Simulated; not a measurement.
A structure of Pb(Se,Te) alloy cell Pb8Se5Te3 (rock salt start) off equilibrium:

```yaml
crystal:
  lattice:
    - [0.00024, 6.34450, 6.34502]
    - [6.34370, 0.00024, 6.34503]
    - [6.34374, 6.34454, 0.00020]
  atoms:
    - { symbol: Pb, position: [0.00891, 0.00654, 0.99103] }
    - { symbol: Pb, position: [0.00534, 0.00171, 0.49995] }
    - { symbol: Pb, position: [0.00715, 0.49280, 0.99726] }
    - { symbol: Pb, position: [0.00382, 0.49273, 0.50626] }
    - { symbol: Pb, position: [0.49166, 0.00476, 0.98879] }
    - { symbol: Pb, position: [0.49714, 0.00685, 0.50357] }
    - { symbol: Pb, position: [0.50604, 0.50140, 0.00141] }
    - { symbol: Pb, position: [0.49127, 0.49517, 0.50969] }
    - { symbol: Se, position: [0.24513, 0.24927, 0.25036] }
    - { symbol: Se, position: [0.24756, 0.24828, 0.74602] }
    - { symbol: Te, position: [0.24940, 0.74893, 0.25069] }
    - { symbol: Se, position: [0.25367, 0.75209, 0.75246] }
    - { symbol: Se, position: [0.74848, 0.25149, 0.25248] }
    - { symbol: Te, position: [0.74581, 0.24929, 0.75203] }
    - { symbol: Te, position: [0.74893, 0.74977, 0.24724] }
    - { symbol: Se, position: [0.75286, 0.74912, 0.74806] }
```

Method: PBE (plane waves to 420 eV, PAW). Scalar-relativistic, without spin–orbit coupling. Its k-point mesh 4×4×4, Fermi–Dirac width 0.01 eV.

Question: What forces act on the atoms (eV/Å, in the order given), and what is the pressure?

Answer: 
| atom | Fx | Fy | Fz |
|---|---|---|---|
| Pb1 | 0.024 | 0.001 | -0.130 |
| Pb2 | -0.009 | 0.009 | 0.014 |
| Pb3 | 0.068 | 0.000 | 0.013 |
| Pb4 | -0.021 | -0.111 | 0.021 |
| Pb5 | 0.023 | 0.136 | 0.029 |
| Pb6 | -0.094 | 0.021 | -0.009 |
| Pb7 | -0.044 | -0.003 | 0.019 |
| Pb8 | -0.030 | -0.021 | 0.112 |
| Se9 | -0.017 | 0.046 | 0.058 |
| Se10 | 0.064 | 0.060 | 0.059 |
| Te11 | 0.050 | -0.032 | -0.066 |
| Se12 | -0.039 | -0.086 | -0.077 |
| Se13 | -0.019 | 0.011 | 0.035 |
| Te14 | -0.005 | 0.048 | 0.032 |
| Te15 | 0.011 | -0.021 | -0.019 |
| Se16 | 0.038 | -0.055 | -0.091 |

Pressure: 0.34 GPa.
